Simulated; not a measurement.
```
CELL_PARAMETERS angstrom
      1.34515    -7.00563    -4.25448
     -1.33800     7.01159    -4.26201
      6.73321     2.33879     4.25097
ATOMIC_POSITIONS crystal
  Ru 0.54249 0.37604 0.16921
  Ru 0.29322 0.50069 0.04434
  Ru 0.79274 0.00003 0.04189
  Co 0.29196 0.00060 0.54373
  Co 0.54135 0.62493 0.41657
  Ru 0.04034 0.12400 0.41786
  Ru 0.29694 0.75185 0.29646
  Ru 0.79322 0.24907 0.29322
  Ru 0.04277 0.87468 0.16860
  Ru 0.54068 0.12437 0.91155
  Ru 0.29078 0.24701 0.78881
  Ru 0.54070 0.87784 0.66090
  Ru 0.03626 0.37454 0.66462
  Ru 0.79192 0.49988 0.54399
  Ru 0.03968 0.62273 0.91372
  Ru 0.78879 0.75046 0.78848
  Ru 0.46187 0.12449 0.34063
  Ru 0.21080 0.25100 0.21073
  Ru 0.70784 0.75056 0.21176
  Ru 0.20804 0.75262 0.70627
  Ru 0.45797 0.37170 0.58189
  Ru 0.95482 0.87309 0.57948
  Ru 0.21135 0.49870 0.45813
  Co 0.70934 0.99960 0.45859
  Ru 0.96146 0.62726 0.33625
  Ru 0.45990 0.87598 0.08506
  Ru 0.20890 0.00038 0.95964
  Ru 0.45615 0.62507 0.83177
  Ru 0.95594 0.12628 0.82998
  Co 0.70628 0.24950 0.70631
  Ru 0.95753 0.37529 0.08217
  Ru 0.70796 0.49977 0.95741
```
Starting moments (μB, in the order of the record's atoms Ru Ru Ru Co Co Ru Ru Ru Ru Ru Ru Ru Ru Ru Ru Ru Ru Ru Ru Ru Ru Ru Ru Co Ru Ru Ru Ru Ru Co Ru Ru): 0.0 0.0 0.0 1.7 1.7 0.0 0.0 0.0 0.0 0.0 0.0 0.0 0.0 0.0 0.0 0.0 0.0 0.0 0.0 0.0 0.0 0.0 0.0 1.7 0.0 0.0 0.0 0.0 0.0 1.7 0.0 0.0.

All values below come from PBE (plane waves to 420 eV, PAW). Scalar-relativistic, without spin–orbit coupling. Its k-point mesh 5×5×5, Fermi–Dirac width 0.05 eV.

### Question
Give the composition and order of this alloy cell, and its volume and bond lengths.

### Answer
A 32-atom cell of (Ru,Co) started in the hexagonal close-packed structure, site fractions Ru 0.875, Co 0.125, short-range order 0.00 among the nearest mixed sites of the first mixed sublattice (0 is random, a negative value favours unlike neighbours), space group P1 at the end.
The volume per atom comes out as 13.40 Å³. The Ru–Ru bonds (within 1.22 times the sum of covalent radii) is 2.673 Å on average, from 2.612 to 2.750 (147). The Co–Ru bonds (within 1.22 times the sum of covalent radii) is 2.648 Å on average, from 2.593 to 2.704 (42) and the Co–Co bonds (within 1.22 times the sum of covalent radii) is 2.654 Å on average, from 2.625 to 2.703 (3).
